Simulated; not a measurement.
Start of a relaxation of bcc Mo (0 0 1) on rock-salt PbTe (0 0 1) (film strained to the substrate, started from cuts of the bulks and a machine-learned relaxation; slabs Pb4Te4 and Mo12, which can lie off the formulas), prepared with a machine-learned potential:

```
CELL_PARAMETERS angstrom
      4.64655     0.00000    -0.01838
      0.00000     4.64655    -0.01466
     -0.86989     1.09093    21.98856
ATOMIC_POSITIONS crystal
  Pb 0.03391 0.94467 0.20352
  Pb 0.44414 0.55833 0.03301
  Pb 0.08141 0.93339 0.50229
  Pb 0.55540 0.42876 0.33497
  Te 0.54093 0.44489 0.19090
  Te 0.94055 0.06233 0.01914
  Te 0.58018 0.43210 0.49971
  Te 0.05823 0.93185 0.34954
  Mo 0.87166 0.64727 0.67292
  Mo 0.36089 0.13671 0.67290
  Mo 0.84020 0.16954 0.61051
  Mo 0.36540 0.64432 0.61046
  Mo 0.89653 0.60854 0.81020
  Mo 0.39662 0.10860 0.81022
  Mo 0.88109 0.12519 0.74379
  Mo 0.38291 0.62338 0.74370
  Mo 0.92762 0.57619 0.94452
  Mo 0.42735 0.07572 0.94454
  Mo 0.91330 0.09079 0.88184
  Mo 0.41169 0.59240 0.88141
```

Level of theory: PBE (plane waves to 420 eV, PAW). Scalar-relativistic, without spin–orbit coupling; the runs are not spin-polarised. Its k-point mesh 7×7×1, Fermi–Dirac width 0.05 eV.

Held fixed: cell quantities a, b, gamma; free forces relaxed under 0.04 eV/Å.

What does it relax into, and how much energy is released?

The energy falls by 1.372 eV, and the end has space group P1.

```
CELL_PARAMETERS angstrom
      4.64140    -0.00289    -0.21959
     -0.00266     4.64506    -0.11865
     -1.82316     0.59790    21.63816
ATOMIC_POSITIONS crystal
  Pb 0.03850 0.66007 0.20323
  Pb 0.51617 0.65447 0.04667
  Pb 0.18150 0.15993 0.49911
  Pb 0.62858 0.15642 0.34355
  Te 0.53775 0.15207 0.20220
  Te 0.00276 0.15455 0.02689
  Te 0.69464 0.66013 0.51894
  Te 0.12389 0.65074 0.34457
  Mo 0.78263 0.65843 0.66372
  Mo 0.28233 0.15854 0.66371
  Mo 0.74332 0.15882 0.60071
  Mo 0.24387 0.65823 0.60029
  Mo 0.86966 0.65711 0.80659
  Mo 0.36987 0.15706 0.80685
  Mo 0.82818 0.15773 0.73923
  Mo 0.32792 0.65778 0.73898
  Mo 0.95443 0.65543 0.94513
  Mo 0.45344 0.15516 0.94554
  Mo 0.91505 0.15615 0.88209
  Mo 0.41553 0.65616 0.88211
```
